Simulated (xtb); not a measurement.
xtb 6.7.1, GFN1-xTB: Ta(NMe)(OiPr)(NMe2)2 (C[N]=[Ta]([O]C(C)C)([N](C)C)[N](C)C), 35 atoms. The geometry is a generated start, not checked to be a minimum at this level.

```json
{
 "method": "GFN1-xTB",
 "--acc": "1 (default)",
 "--etemp (K)": "300 (default)",
 "detailed input (--input)": "none: ANC optimiser, Lindh (1995) Hessian, microcycle=20, maxdispl=1.0, hlow=0.01 (default)",
 "basis_functions": "102",
 "valence_electrons": "80"
}
```

Charge 0 and multiplicity 1 are set for this test and not shown to be the ground state.

The structure is relaxed from this start with --opt LEVEL for the levels crude, sloppy, loose, lax, normal, tight, vtight, extreme, once each. Up to the end of the extreme run atoms move by at most 1.8 Å along an axis.

Task: Which level is enough to come within 5 meV of the tightest end point?

Result: tight: 122 cycles against 300, ending 2.2 meV above.

| level | cycles | energy above the extreme run (meV) | gradient norm (eV/Å) |
|---|---|---|---|
| crude | 4 | 140 | 0.31 |
| sloppy | 9 | 120 | 0.16 |
| loose | 39 | 14 | 0.092 |
| lax | 41 | 13 | 0.081 |
| normal | 59 | 7.3 | 0.016 |
| tight | 122 | 2.2 | 0.0039 |
| vtight | 152 | 1.2 | 0.0033 |
| extreme | 300 | — | 0.0026 |
